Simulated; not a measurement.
**Bulk modulus B0 of PbS (model structure, started from the CdTe type, Fm-3m, No. 225, 6 atoms in the cell) at several levels of theory**

No measured value is used here.

```csv
level (code),value (GPa),cell (Å³/atom)
LDA,64.0,24.98
PBE,52.9,27.12
PBEsol,60.2,25.71
r²SCAN,58.0,26.66
```

Density-functional levels without +SOC have no spin–orbit coupling. LDA, PBE, PBEsol, r²SCAN: the bulk modulus is −V dP/dV from two relaxed cells at ±2 % in volume. Each level is taken at its own relaxed cell. Cutoffs differ between the levels. The program's density-functional and Hartree–Fock values are scalar-relativistic unless marked +SOC, with PAW data made under PBE.

A model structure was made by putting elements into a prototype or built by hand; here it ended with the formula and space group of a phase in our tables.

The program is a code for electronic structure.
